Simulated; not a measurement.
Starting structure for the (111) surface of rock-salt TiC in its 1x1 cell (cut with top plane Ti, bottom plane Ti), outermost plane spacing 1.25 Å in the ideal cut (one of several cuts of this face), with 1 Ti a cell over the bulk's ratio.

```yaml
crystal:
  lattice:
    - [3.06391, 0.00000, 0.00000]
    - [-1.53196, 2.65343, 0.00000]
    - [0.00000, 0.00000, 26.50000]
  atoms:
    - { symbol: Ti, position: [0.33333, 0.66667, 0.31119] }
    - { symbol: C, position: [0.00000, 0.00000, 0.35840] }
    - { symbol: Ti, position: [0.66667, 0.33333, 0.40560] }
    - { symbol: C, position: [0.33333, 0.66667, 0.45280] }
    - { symbol: Ti, position: [0.00000, 0.00000, 0.50000] }
    - { symbol: C, position: [0.66667, 0.33333, 0.54720] }
    - { symbol: Ti, position: [0.33333, 0.66667, 0.59440] }
    - { symbol: C, position: [0.00000, 0.00000, 0.64160] }
    - { symbol: Ti, position: [0.66667, 0.33333, 0.68881] }
```

The numbers are results of PBE (plane waves to 420 eV, PAW), not measurements.

Slab: 9 atoms, C4Ti5, 10.0 Å thick at the start (thin: gaps and levels are the slab's own); k 14x14x1, smearing 0.1 eV, dipole-corrected; all atoms relaxed; symmetry of the start imposed; no spin, no spin-orbit, no U.

Problem. Which atoms move most when this structure relaxes, how far, and what energy is gained?

Solution. the energy falls by 0.54 eV. Moves over a fifth of the largest (Å, atoms counted from 1):

```csv
atom,Δx,Δy,Δz
Ti1,0.00,0.00,0.16
Ti9,0.00,0.00,-0.16
C2,0.00,0.00,-0.07
Ti3,0.00,0.00,0.07
Ti7,0.00,0.00,-0.07
C8,0.00,0.00,0.07
```

Path of the relaxation:

| step | E − E_final (eV) | largest force component (eV/Å) |
|---|---|---|
| 1 | 0.537 | 2.046 |
| 2 | 0.154 | 1.278 |
| 3 | 0.004 | 0.230 |
| 4 | 0.000 | 0.045 |
| 5 | 0.000 | 0.006 |
